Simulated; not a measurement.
Consider CsSnI$_{3}$ in the cubic perovskite structure (space group Pm-3m, No. 221; a = 6.271 Å). Axes: x, y, z lie along the cube axes.

Computed with PBE, PAW, 420 eV (no spin-orbit coupling).

Before the change:

The valley order comes out as R along ⟨111⟩ 0.45 eV.

Modification: a pure shear with ε_xy = ε_yx = -0.0129; the atoms relax in the strained cell.

Question: How does this affect the stress and valley order?

Answer: The stress (xx, yy, zz, yz, xz, xy; compression positive) comes out as (0.11, 0.11, 0.11, 0.00, 0.00, 0.11) GPa; the valley order (the lowest conduction-band minima on the path, energy above the VBM, named in the base's zone) goes from R along ⟨111⟩ 0.45 eV to R along [111] 0.43 eV; M along [011] 0.88 eV.

With I present, leaving out spin-orbit coupling can change the band edges. The levels and masses belong to the bands next to the band gap. Stability against distortions was not tested. Many cubic perovskites are stable only at high temperature; tilts and polar distortions were not tested.
